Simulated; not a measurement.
Take TaS₂ in the CdI2 type structure (space group P-3m1, No. 164; a = 3.275 Å, c = 5.588 Å; layered, stacked along the Cartesian z axis) as the base.

Method: PBEsol-D3(BJ), scalar-relativistic without spin-orbit coupling, earlier PAW set.

Base values:

The In-plane lattice parameter a comes out as 3.275 Å.

It is then changed as follows: a free-standing slab of 3 layers (9 atoms, 3 a layer) is cut normal to the stacking axis, with 15 Å of vacuum and the in-plane cell relaxed.

### Question
How does this affect the excess energy per area of both faces and in-plane lattice parameter a?

### Answer
The excess energy per area of both faces (slab less bulk energy over the cell's area: twice a surface energy) amounts to 1.0 J/m² (uncertain by up to 0.2 J/m²); the in-plane lattice parameter a goes up by 0.008 Å (3.275 Å → 3.283 Å).

Slab and bulk use the same in-plane k-mesh (16×16), with 9 points along the stacking axis in the bulk and one in the slab. Bulk and slab are held in the undistorted 1×1 cell, which leaves out the charge density wave of real 1T-TaS₂. No phonon test of stability was made. The final runs are not spin-polarised. An odd electron count without spin: TaS2.
